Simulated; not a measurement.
The parent structure is CsPbBr₃ in the cubic perovskite structure (space group Pm-3m, No. 221; a = 5.872 Å). Axes: x, y, z lie along the cube axes.

Method: PBEsol, PAW, 420 eV (without spin-orbit coupling).

Base values:

* **Hole mass**: 0.13 mₑ (at R)

Now apply this change: the cell is stretched by 3.00 % along z with no lateral relaxation; the atoms relax in the strained cell.

Task: Estimate the effect on the stress, energy relative to the base and hole mass.

Result: The stress (xx, yy, zz, yz, xz, xy; compression positive) is (-0.18, -0.18, -1.29, 0.00, 0.00, 0.00) GPa; the energy grows by 5.2 meV/atom; the hole mass changes from 0.13 mₑ (at R) to 0.17 mₑ along z, 0.14 mₑ across (at A of the tetragonal cell, which is R of the cubic one).

Spin-orbit coupling, missing from the scalar runs, can matter with Pb. The levels and masses belong to the bands next to the band gap. Masses are band curvatures over ±0.01 Å⁻¹ around the edge. No phonon test of stability was made. Many cubic perovskites are stable only at high temperature; tilts and polar distortions were not tested. This is not the structure that CsPbBr3 has at room temperature and ambient pressure.
